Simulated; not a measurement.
rock salt PbSe, (110) cell, strained to CaSe (held in plane at the lattice of CaSe): strain -4.18 and -4.18 % in plane, +3.32 % along the normal after relaxing.

```
CELL_PARAMETERS angstrom
      4.21250     0.00000     0.00000
      0.00000     5.95722     0.00000
      0.00000     0.00000     4.54217
ATOMIC_POSITIONS crystal
  Pb 0.00000 0.00000 0.00000
  Se 0.00000 0.50000 0.00000
  Pb 0.50000 0.50000 0.50000
  Se 0.50000 0.00000 0.50000
```

Methods: PBE (plane waves to 420 eV, PAW); r2SCAN (plane waves to 500 eV, PAW); PBE with spin-orbit coupling (plane waves to 420 eV, PAW); HSE06 (plane waves to 420 eV, PAW). Geometries and values that name no level are of the first. Values not marked SOC have no spin–orbit coupling. Its k-point mesh 7×5×7, Fermi–Dirac width 0.01 eV. HSE06 ran on meshes of its own (5×4×5); its edges and gaps are taken over the mesh and over extra points off it, mostly where PBE has its edges.

All levels ran on one geometry.

| level | mesh | gap (eV) | valence edge over the mean potential (eV) | conduction edge (eV) |
|---|---|---|---|---|
| PBE | 7×5×7 | closed, bands overlapping by 0.1 | – | – |
| r2SCAN | 7×5×7 | 0.10 | 3.38 | 3.48 |
| HSE06 | 5×4×5 | 0.21 | 3.27 | 3.48 |
| PBE+SOC | 7×5×7 | under 0.05 | – | – |
